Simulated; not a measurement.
We look at the energy of one form of Ta over another. The value is E(A) − E(B), in meV per atom.

A: Ta (diamond, Fd-3m), 2 atoms in the cell; this is a structure built by hand that this text hasn't matched to a measured one, k-point mesh 18×18×18 on the run's own vectors.
```xyz
2
Lattice="0.0000 3.0534 3.0534 3.0534 0.0000 3.0534 3.0534 3.0534 0.0000" Properties=species:S:1:pos:R:3 pbc="T T T"
Ta     3.0534     3.0534     3.0534
Ta     4.5801     4.5801     4.5801
```

B: Ta (bcc, Im-3m), 1 atom in the cell, k-point mesh 26×26×26 on the run's own vectors.
```
CELL_PARAMETERS angstrom
     -1.66022     1.66022     1.66022
      1.66022    -1.66022     1.66022
      1.66022     1.66022    -1.66022
ATOMIC_POSITIONS crystal
  Ta 0.00000 0.00000 0.00000
```

Plane-wave PAW calculations with the program, its default PAW set, cutoff 420 eV, 500 eV for r2SCAN. The structures are at rest with PBE; other levels are single points on them. Neutral cells; Fermi-Dirac smearing of at most 0.10 eV in the solids, energies taken to zero width. The lattices are those relaxed with PBE, so at other levels the solids can be strained, which adds to the spread. A dispersion term (D3(BJ), or D4 for r2SCAN) was computed beside these levels and is taken off wherever the name lacks it. Nuclei at rest; no vibrational terms. The runs are scalar-relativistic, without spin-orbit coupling. No phonons were computed, so the higher form may be unstable once its symmetry is let go.

Task: Predict the value from PBE.

Result: 2897 meV/atom for A less B, so Ta (bcc, Im-3m) (B) lies lower.

Task: What do the other levels give, and how wide is the spread?

Result: 
```
Method  value (meV/atom)  less PBE
------  ----------------  --------
r2SCAN              3132       235
```

The levels shown span 235 meV/atom, from PBE (2897) to r2SCAN (3132).
